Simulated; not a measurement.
## BaHfO3: pressure series

The reference is BaHfO₃ in the cubic perovskite structure (space group Pm-3m, No. 221).

```cif
data_BaHfO3
_chemical_formula_sum 'Ba1 Hf1 O3'
_space_group_name_H-M_alt 'P 1'
_space_group_IT_number 1
_cell_length_a 4.20624
_cell_length_b 4.20624
_cell_length_c 4.20624
_cell_angle_alpha 90.000
_cell_angle_beta 90.000
_cell_angle_gamma 90.000
loop_
_space_group_symop_operation_xyz
  'x, y, z'
loop_
_atom_site_label
_atom_site_type_symbol
_atom_site_fract_x
_atom_site_fract_y
_atom_site_fract_z
_atom_site_occupancy
Ba1 Ba 0.50000 0.50000 0.50000 1
Hf1 Hf 0.00000 0.00000 0.00000 1
O1 O 0.00000 0.50000 0.00000 1
O2 O 0.50000 0.00000 0.00000 1
O3 O 0.00000 0.00000 0.50000 1
```

Cell and atoms are relaxed at each pressure.

Levels (PAW): PBE (420 eV, no spin-orbit coupling); PBEsol (420 eV, without spin-orbit coupling).

The base cell above is that of PBE; each level relaxes its own structures.

```json
[
 {"case": "pressure −2 GPa", "lattice parameter a, PBE": "4.225 Å", "lattice parameter a, PBEsol": "4.174 Å"},
 {"case": "pressure −1 GPa", "lattice parameter a, PBE": "4.215 Å", "lattice parameter a, PBEsol": "4.166 Å"},
 {"case": "pressure 0.3 GPa", "lattice parameter a, PBE": "4.204 Å", "lattice parameter a, PBEsol": "4.155 Å"},
 {"case": "pressure 0.7 GPa", "lattice parameter a, PBE": "4.200 Å", "lattice parameter a, PBEsol": "4.152 Å"},
 {"case": "pressure 1.5 GPa", "lattice parameter a, PBE": "4.193 Å", "lattice parameter a, PBEsol": "4.145 Å"},
 {"case": "pressure 3 GPa", "lattice parameter a, PBE": "4.180 Å", "lattice parameter a, PBEsol": "4.134 Å"},
 {"case": "pressure 5 GPa", "lattice parameter a, PBE": "4.164 Å", "lattice parameter a, PBEsol": "4.119 Å"},
 {"case": "pressure 7.5 GPa", "lattice parameter a, PBE": "4.145 Å", "lattice parameter a, PBEsol": "4.102 Å"},
 {"case": "pressure 10 GPa", "lattice parameter a, PBE": "4.127 Å", "lattice parameter a, PBEsol": "4.085 Å"}
]
```

PBE lies above PBEsol in every row, by about 0.04 Å to 0.05 Å. They put the cases in the same order.

Load acts through the strain it causes; cell and atoms are relaxed under it. No phonon test of stability was made. No other phases were tried under pressure. The base started in P4mm and relaxed to Pm-3m at this level.
